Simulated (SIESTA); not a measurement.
A self-consistent single point of a (001) slab of Pb (cut from a double-hexagonal close-packed parent, space group no. 194, not the fcc phase of ordinary lead; 4 atoms in the cell) with SIESTA.

Level of theory: SIESTA with GGA PBEsol, numerical atomic orbitals DZP, PseudoDojo PBEsol standard norm-conserving potentials (rewritten from UPF to PSML).

```yaml
crystal:
  lattice:
    - [3.52437, 0.00000, 0.00000]
    - [-1.76218, 3.05219, 0.00000]
    - [0.00000, 0.00000, 22.62150]
  atoms:
    - { symbol: Pb, position: [0.00000, 0.00000, 0.69056] }
    - { symbol: Pb, position: [0.00000, 0.00000, 0.43648] }
    - { symbol: Pb, position: [0.33333, 0.66667, 0.30944] }
    - { symbol: Pb, position: [0.66667, 0.33333, 0.56352] }
```

Reference input (self-consistent single point, DFT, GGA PBE, numerical atomic orbitals DZP, PseudoDojo PBE standard norm-conserving potentials (rewritten from UPF to PSML)): XC.functional = GGA; XC.authors = PBE; potentials = PseudoDojo PBE standard; PAO.BasisSize = DZP; PAO.EnergyShift = 0.005 Ry; MeshCutoff = 400 Ry; kgrid.MonkhorstPack = 11 11 1; OccupationFunction = FD; ElectronicTemperature = 0.136 eV; MaxSCFIterations = 150; SCF.Mixer.Method = Pulay; SCF.Mixer.Weight = 0.2. This run's input differs from it in these lines:

```diff
@@ -1,2 +1,2 @@
-# files in the folder: Pb.psml (PseudoDojo PBE standard)
+# files in the folder: Pb.psml (PseudoDojo PBEsol standard)
 SystemName  Pb
@@ -24,3 +24,3 @@
 XC.functional                GGA
-XC.authors                   PBE
+XC.authors                   PBEsol
 PAO.BasisSize                DZP
```

Output, abridged:

```
        iscf     Eharris(eV)        E_KS(eV)     FreeEng(eV)     dDmax    Ef(eV) dHmax(eV)
   scf:    1    -7592.857705    -7591.885184    -7592.002120  0.441212 -3.637572  1.950012
   scf:    2    -7592.041078    -7591.984571    -7592.103345  0.041428 -3.671119  2.112857
   scf:    3    -7592.024938    -7592.017873    -7592.135662  0.011918 -3.687677  1.494122
   scf:    4    -7592.015531    -7592.039772    -7592.159017  0.022871 -3.728533  1.818968
   scf:    5    -7592.171912    -7592.119980    -7592.239184  0.060982 -3.780553  0.242694
   [... 4 lines left out ...]
   scf:   10    -7592.122439    -7592.122434    -7592.241671  0.000187 -3.754486  0.000362
   scf:   11    -7592.122434    -7592.122434    -7592.241671  0.000012 -3.754434  0.000234
   scf:   12    -7592.122435    -7592.122435    -7592.241671  0.000035 -3.754341  0.000030
   scf:   13    -7592.122435    -7592.122435    -7592.241671  0.000002 -3.754343  0.000026
SCF Convergence by DM+H criterion
max |DM_out - DM_in|         :     0.0000023197
max |H_out - H_in|      (eV) :     0.0000258756
SCF cycle converged after 13 iterations

Using DM_out to compute the final energy and forces

siesta: E_KS(eV) =            -7592.1224

siesta: E_KS - E_eggbox =     -7592.1224

siesta: Atomic forces (eV/Ang):
     1   -0.000000    0.000000   -0.164924
     2    0.000000   -0.000000   -0.255979
     3    0.000000   -0.000000    0.274424
     4   -0.000000    0.000000    0.146937
   Tot    0.000000   -0.000000    0.000459
   Max    0.274424
   Res    0.125706    sqrt( Sum f_i^2 / 3N )
   Max    0.274424    constrained

Stress tensor Voigt[x,y,z,yz,xz,xy] (kbar):       11.58       11.60        8.61       -0.00        0.00        0.01
(Free)E + p*V (eV/cell)    -7593.8511
   [... lines left out ...]
siesta: FreeEng =     -7592.241671
   [... lines left out ...]

siesta: Cell volume =        243.340855 Ang**3

siesta: Pressure (static):
siesta:                Solid            Molecule  Units
siesta:          -0.00007203         -0.00005242  Ry/Bohr**3
siesta:          -0.00661390         -0.00481262  eV/Ang**3
siesta:         -10.59664117         -7.71066595  kBar

siesta: Electric dipole (a.u.)  =   -0.000000   -0.000000    0.002096
siesta: Electric dipole (Debye) =   -0.000000   -0.000000    0.005327
```

The run converged in 13 iterations. Against the reference run the largest force goes from 0.259 eV/Å (on atom 2) to 0.274 eV/Å (on atom 3). Single atoms change far more: along z, the force on atom 1 goes from 0.019 to -0.165 eV/Å and that on atom 3 from 0.093 to 0.274 eV/Å.

The starting cell comes from a database of computed structures (which also holds hypothetical and non-ambient phases and stackings), without a prior relaxation at this level. The slab is cut from that crystal, and its faces are unrelaxed. Values carry the incompleteness of an atom-centred basis.

Cost on one core of a shared machine: roughly 40 s.
